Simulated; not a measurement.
The structure below was relaxed with PBEsol/PAW, scalar-relativistic without spin-orbit coupling.

```yaml
crystal:
  lattice:
    - [3.19528, 0.00000, 0.00000]
    - [-1.59764, 2.76719, 0.00000]
    - [0.00000, 0.00000, 6.55397]
  atoms:
    - { symbol: Zr, position: [0.66667, 0.33333, 0.96652] }
    - { symbol: Zr, position: [0.33333, 0.66667, 0.46652] }
    - { symbol: O, position: [0.66667, 0.33333, 0.65868] }
    - { symbol: O, position: [0.33333, 0.66667, 0.15868] }
```

**Question.** Find the space group and the Wyckoff positions.

**Answer.** Space group P6₃mc (No. 186); a = 3.195 Å, b = 3.195 Å, c = 6.554 Å, α = 90.00°, β = 90.00°, γ = 120.00°

```json
[
 {"atom": "Zr", "site": "2b", "symmetry": "3m.", "x": "0.3333", "y": "0.6667", "z": "0.4665"},
 {"atom": "O", "site": "2b", "symmetry": "3m.", "x": "0.3333", "y": "0.6667", "z": "0.1587"}
]
```

A substituted structure can be a hypothetical phase: it was relaxed in the symmetry of its start and not tested for stability. Run without spin polarisation: ZrO.
